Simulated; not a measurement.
Base system: W$_{2}$C (space group P-31m, No. 162; a = 5.201 Å, c = 4.737 Å; a cell from a computed database, its experimental status unchecked).

Level of theory: PBEsol, no spin-orbit coupling.

Before the change:

The volume per atom is 12.33 Å³ and the c/a ratio is 0.911.

Perturbation: full substitution C → Ge; the structure is relaxed again.

Tabulated Pauling electronegativity and covalent radius: C 2.55, 0.76 Å; Ge 2.01, 1.20 Å.

Predict the new volume per atom.

The volume per atom rises by 5.88 Å³, from 12.33 Å³ to 18.21 Å³.

Estimate the effect on the c/a ratio.

The c/a ratio increases by 0.197, from 0.911 to 1.108.

Stability against distortions was not tested. As relaxed here, W2Ge is a hypothetical phase, not in the database extracts checked. All final runs are without spin polarisation. W2Ge changed shape or symmetry markedly on relaxing and may have left the parent's structure type.
